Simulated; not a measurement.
# PbS with two functionals, biaxial strain −1.57 %, plane normal [110], relaxed out of plane

Start from PbS in the rock salt structure (space group Fm-3m, No. 225; a = 6.009 Å). Axes: x, y, z lie along the cube axes.

(Cell as relaxed with PBE.)

Levels (PAW, earlier PAW set): PBE (420 eV, no SOC); r2SCAN (500 eV, no SOC).

Each level relaxes its own structure.

```tsv
base	PBE	r2SCAN
volume per atom	27.12 Å³	26.66 Å³
lattice parameter a	6.009 Å	5.975 Å
band gap	0.50 eV	0.70 eV
```

The change: biaxial strain −1.57 %, plane normal [110], relaxed out of plane (Cartesian); in-plane vectors clamped, the third vector and the atoms free.

| quantity | PBE | r2SCAN |
|---|---|---|
| mean in-plane stress (compression positive) | +1.7 GPa | … |
| volume per atom | 26.59 Å³ | … |
| band gap | 0.30 eV | … |

Question: Predict the r2SCAN column.

Answer: 
- mean in-plane stress (compression positive), r2SCAN: +1.8 GPa
- volume per atom, r2SCAN: 26.15 Å³
- band gap, r2SCAN: 0.48 eV

PBE's in-plane stress lies 0.1 GPa below r2SCAN's; PBE's volume per atom lies 0.44 Å³ above r2SCAN's (1.7 %); PBE's band gap lies 0.18 eV below r2SCAN's. Neither level is exact; r2SCAN is the comparison here, not a measurement.

With Pb present, leaving out spin-orbit coupling can change the band edges. Stability against distortions was not tested.
